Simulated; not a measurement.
Input for SrTiO3/NaNbO3 cubic perovskite (001) superlattice Na4Nb3Sr4Ti5O24 on NaNbO3, with like interfaces (NaNbO3 held in this type, which need not be the stable form; untilted and non-polar, as the cell's symmetry holds it, where a distortion can lie lower):

Input:
```yaml
crystal:
  lattice:
    - [3.976216508, 0.0, 0.0]
    - [0.0, 3.976216508, 0.0]
    - [0.0, 0.0, 31.278743549]
  atoms:
    - { symbol: Sr, position: [0.0, 0.0, 0.0616748] }
    - { symbol: O, position: [0.5, 0.5, 0.0616748] }
    - { symbol: Ti, position: [0.5, 0.5, 0.1233496] }
    - { symbol: O, position: [0.5, 0.0, 0.1233496] }
    - { symbol: O, position: [0.0, 0.5, 0.1233496] }
    - { symbol: Sr, position: [0.0, 0.0, 0.1850243] }
    - { symbol: O, position: [0.5, 0.5, 0.1850243] }
    - { symbol: Ti, position: [0.5, 0.5, 0.2466991] }
    - { symbol: O, position: [0.5, 0.0, 0.2466991] }
    - { symbol: O, position: [0.0, 0.5, 0.2466991] }
    - { symbol: Sr, position: [0.0, 0.0, 0.3083739] }
    - { symbol: O, position: [0.5, 0.5, 0.3083739] }
    - { symbol: Ti, position: [0.5, 0.5, 0.3700487] }
    - { symbol: O, position: [0.5, 0.0, 0.3700487] }
    - { symbol: O, position: [0.0, 0.5, 0.3700487] }
    - { symbol: Sr, position: [0.0, 0.0, 0.4317234] }
    - { symbol: O, position: [0.5, 0.5, 0.4317234] }
    - { symbol: Ti, position: [0.5, 0.5, 0.4933982] }
    - { symbol: O, position: [0.5, 0.0, 0.4933982] }
    - { symbol: O, position: [0.0, 0.5, 0.4933982] }
    - { symbol: Na, position: [0.0, 0.0, 0.5560161] }
    - { symbol: O, position: [0.5, 0.5, 0.5560161] }
    - { symbol: Nb, position: [0.5, 0.5, 0.6195771] }
    - { symbol: O, position: [0.5, 0.0, 0.6195771] }
    - { symbol: O, position: [0.0, 0.5, 0.6195771] }
    - { symbol: Na, position: [0.0, 0.0, 0.6831381] }
    - { symbol: O, position: [0.5, 0.5, 0.6831381] }
    - { symbol: Nb, position: [0.5, 0.5, 0.7466991] }
    - { symbol: O, position: [0.5, 0.0, 0.7466991] }
    - { symbol: O, position: [0.0, 0.5, 0.7466991] }
    - { symbol: Na, position: [0.0, 0.0, 0.8102601] }
    - { symbol: O, position: [0.5, 0.5, 0.8102601] }
    - { symbol: Nb, position: [0.5, 0.5, 0.8738211] }
    - { symbol: O, position: [0.5, 0.0, 0.8738211] }
    - { symbol: O, position: [0.0, 0.5, 0.8738211] }
    - { symbol: Na, position: [0.0, 0.0, 0.9373821] }
    - { symbol: O, position: [0.5, 0.5, 0.9373821] }
    - { symbol: Ti, position: [0.5, 0.5, 0.0] }
    - { symbol: O, position: [0.5, 0.0, 0.0] }
    - { symbol: O, position: [0.0, 0.5, 0.0] }
basis:
  ecutwfc: 420
  ecutrho_ratio: 4
  xc_grid: 2
kpoints:
  mp_grid: { grid: [9, 9, 1] }
hamiltonian:
  xc: pbe
  dispersion: none
  pseudopotentials: { kind: paw }
scf:
  n_extra_bands: 42
  occupations: { method: fermi_dirac, width: 0.05 }
output:
  forces: true
  stress: true
  eigenstates:
    kpoints:
      - [0, 0, 0]
      - [0, 0, 0.5]
      - [0.5, 0.5, 0]
      - [0.5, 0, 0]
      - [0, 0.5, 0]
    e_range: [-4.0, 6.0]
    localisation: true
relax:
  f_tol: 0.02
  max_steps: 60
  cell: { fix: [a, b, angles], stress_tol: 0.08 }
```

These are PBE (plane waves to 420 eV, PAW) values and carry that method's errors. Scalar-relativistic, without spin–orbit coupling; the runs are not spin-polarised. Its k-point mesh 9×9×1, Fermi–Dirac width 0.05 eV.

Problem. Write the closing report of this run, without the band table and long remarks, to eight decimals at most.

Solution. 
```
SCF converged after 8 iterations
Free energy (F): -59948.227035 eV
Harris-Foulkes:  -59948.227035 eV  (|F-HF|=4.66e-10)
Internal energy: -59948.141042 eV  (E = F + TS)
E sigma→0 (E₀):  -59948.184039 eV
Entropy (-TS):   -0.085993 eV (-2.150 meV/atom)
Fermi energy:    8.039463 eV
--- Per-component energies (eV) ---
  E_band       = -2533.558073
  E_kinetic    = 8209.754168
  E_local      = -22504.208178  (includes V_loc(G=0)·N_el)
  E_nonlocal   = 2768.922576
  E_hartree    = 7845.607881
  E_xc         = -3650.402408
  E_vxc        = -4377.775850  (∫ρ·V_xc dr)
  E_paw        = -30059.111737  (= ΣΔE_a)
  E_vpaw       = -2321.525234  (= ΣTr[D̂ρ^β])
  E_aug_tail   = 0.058645  (compensation charges beyond the density's cutoff)
  E_ewald      = -22558.761989
  E_smearing   = -0.085993  (= −TS)
  E_closure    = 0.000000  (closes the sum)
  Σ components = -59948.227035   (vs F -59948.227035, Δ=0.00e0)
--- Forces (eV/Å), atoms counted from 1 ---
  atom   1  Sr     0.00000000     0.00000000     0.00351097
  atom   2  O      0.00000000     0.00000000    -0.00355951
  atom   3  Ti     0.00000000     0.00000000     0.00284220
  atom   4  O      0.00000000     0.00000000    -0.00284330
  atom   5  O      0.00000000     0.00000000    -0.00284330
  atom   6  Sr     0.00000000     0.00000000     0.00403245
  atom   7  O      0.00000000     0.00000000    -0.00242551
  atom   8  Ti     0.00000000     0.00000000     0.00000000
  atom   9  O      0.00000000     0.00000000     0.00000000
  atom  10  O      0.00000000     0.00000000     0.00000000
  atom  11  Sr     0.00000000     0.00000000    -0.00403245
  atom  12  O      0.00000000     0.00000000     0.00242551
  atom  13  Ti     0.00000000     0.00000000    -0.00284220
  atom  14  O      0.00000000     0.00000000     0.00284330
  atom  15  O      0.00000000     0.00000000     0.00284330
  atom  16  Sr     0.00000000     0.00000000    -0.00351097
  atom  17  O      0.00000000     0.00000000     0.00355951
  atom  18  Ti     0.00000000     0.00000000     0.01827346
  atom  19  O      0.00000000     0.00000000    -0.00513870
  atom  20  O      0.00000000     0.00000000    -0.00513870
  atom  21  Na     0.00000000     0.00000000     0.00477360
  atom  22  O      0.00000000     0.00000000     0.01372499
  atom  23  Nb    0.00000000     0.00000000    -0.01835283
  atom  24  O      0.00000000     0.00000000     0.00181248
  atom  25  O      0.00000000     0.00000000     0.00181248
  atom  26  Na     0.00000000     0.00000000     0.00075063
  atom  27  O      0.00000000     0.00000000    -0.00930096
  atom  28  Nb    0.00000000     0.00000000     0.00000000
  atom  29  O      0.00000000     0.00000000     0.00000000
  atom  30  O      0.00000000     0.00000000     0.00000000
  atom  31  Na     0.00000000     0.00000000    -0.00075063
  atom  32  O     0.00000000     0.00000000     0.00930096
  atom  33  Nb     0.00000000     0.00000000     0.01835283
  atom  34  O      0.00000000     0.00000000    -0.00181248
  atom  35  O      0.00000000     0.00000000    -0.00181248
  atom  36  Na     0.00000000     0.00000000    -0.00477360
  atom  37  O      0.00000000     0.00000000    -0.01372499
  atom  38  Ti     0.00000000     0.00000000    -0.01827346
  atom  39  O      0.00000000     0.00000000     0.00513870
  atom  40  O      0.00000000     0.00000000     0.00513870
  max |Σ_I F_I| component: 1.03e-27 eV/Å
--- Stress (GPa, compression-positive) ---
       -2.656286       0.000000       0.000000
        0.000000      -2.656286       0.000000
        0.000000       0.000000       0.028590
  P = ⅓ Tr σ = -1.7613 GPa (-17.613 kbar)
--- Relaxed structure (8 steps of the walk, 8 accepted, 1 SCFs on fresh bases) ---
  F+E_penalty+E_count = -59948.22703513 eV   max|allowed force component| = 1.835e-2 eV/Å   (the final SCF, on the basis selected at the relaxed cell)
  cell:  # Å, volume = 497.7900 Å³
    - [3.97621651, 0.0, 0.0]
    - [0.0, 3.97621651, 0.0]
    - [0.0, 0.0, 31.48517765]
  atoms:
    - { symbol: Sr, position: [0.0, 0.0, 0.05797379] }
    - { symbol: O, position: [0.5, 0.5, 0.06110860] }
    - { symbol: Ti, position: [0.5, 0.5, 0.12133976] }
    - { symbol: O, position: [0.5, 0.0, 0.12309927] }
    - { symbol: O, position: [0.0, 0.5, 0.12309927] }
    - { symbol: Sr, position: [0.0, 0.0, 0.18396687] }
    - { symbol: O, position: [0.5, 0.5, 0.18490658] }
    - { symbol: Ti, position: [0.5, 0.5, 0.24669911] }
    - { symbol: O, position: [0.5, 0.0, 0.24669911] }
    - { symbol: O, position: [0.0, 0.5, 0.24669911] }
    - { symbol: Sr, position: [0.0, 0.0, 0.30943134] }
    - { symbol: O, position: [0.5, 0.5, 0.30849164] }
    - { symbol: Ti, position: [0.5, 0.5, 0.37205845] }
    - { symbol: O, position: [0.5, 0.0, 0.37029895] }
    - { symbol: O, position: [0.0, 0.5, 0.37029895] }
    - { symbol: Sr, position: [0.0, 0.0, 0.43542443] }
    - { symbol: O, position: [0.5, 0.5, 0.43228961] }
    - { symbol: Ti, position: [0.5, 0.5, 0.49731303] }
    - { symbol: O, position: [0.5, 0.0, 0.49340026] }
    - { symbol: O, position: [0.0, 0.5, 0.49340026] }
    - { symbol: Na, position: [0.0, 0.0, 0.55431365] }
    - { symbol: O, position: [0.5, 0.5, 0.55750885] }
    - { symbol: Nb, position: [0.5, 0.5, 0.62017152] }
    - { symbol: O, position: [0.5, 0.0, 0.62084695] }
    - { symbol: O, position: [0.0, 0.5, 0.62084695] }
    - { symbol: Na, position: [0.0, 0.0, 0.68304456] }
    - { symbol: O, position: [0.5, 0.5, 0.68366916] }
    - { symbol: Nb, position: [0.5, 0.5, 0.74669911] }
    - { symbol: O, position: [0.5, 0.0, 0.74669911] }
    - { symbol: O, position: [0.0, 0.5, 0.74669911] }
    - { symbol: Na, position: [0.0, 0.0, 0.81035366] }
    - { symbol: O, position: [0.5, 0.5, 0.80972905] }
    - { symbol: Nb, position: [0.5, 0.5, 0.87322669] }
    - { symbol: O, position: [0.5, 0.0, 0.87255127] }
    - { symbol: O, position: [0.0, 0.5, 0.87255127] }
    - { symbol: Na, position: [0.0, 0.0, 0.93908457] }
    - { symbol: O, position: [0.5, 0.5, 0.93588937] }
    - { symbol: Ti, position: [0.5, 0.5, -0.00391482] }
    - { symbol: O, position: [0.5, 0.0, -2.04958353e-6] }
    - { symbol: O, position: [0.0, 0.5, -2.04958353e-6] }
```

Cost: around 12 core-minutes (rough).
